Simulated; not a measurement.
Start from CdS in the wurtzite structure (space group P6_3mc, No. 186; a = 4.1966 Å, c = 6.8302 Å). Axes: x lies along a and z along c of the hexagonal cell.

(Cell as relaxed with PBE.)

Levels (PAW, earlier PAW set): PBE (420 eV, spin-orbit coupling left out); r2SCAN (500 eV, no spin-orbit coupling).

Each level relaxes its own structure.

```
base                        PBE      r2SCAN
-------------------  ----------  ----------
volume per atom        26.04 Å³    25.41 Å³
lattice parameter a  7.930 bohr  7.869 bohr
band gap                1.11 eV     1.63 eV
```

It is then changed as follows: a free-standing slab of 3 layers (12 atoms, 4 a layer) is cut normal to the y axis, with 15 Å of vacuum and the in-plane cell held at bulk.

| quantity | PBE | r2SCAN |
|---|---|---|
| valence-band top at Γ (three highest levels, from the VBM) | 0.00, -0.14, -0.24 eV | … |
| band gap | 1.45 eV | … |
| excess energy per area of both faces (slab less bulk energy over the cell's area: twice a surface energy) | 0.64 J/m² | … |

Question: What does r2SCAN give?

Answer: 
- valence-band top at Γ (three highest levels, from the VBM), r2SCAN: 0.00, -0.14, -0.29 eV
- band gap, r2SCAN: 1.87 eV
- excess energy per area of both faces (slab less bulk energy over the cell's area: twice a surface energy), r2SCAN: 0.84 J/m²

PBE's band gap lies 0.42 eV below r2SCAN's; PBE's excess energy per area of both faces lies 0.20 J/m² below r2SCAN's. Neither level is exact; r2SCAN is the comparison here, not a measurement.

Slab and bulk use different k-meshes, which limits the precision of the excess energy. Gaps are read on the SCF mesh and a high-symmetry path. No phonon test of stability was made.
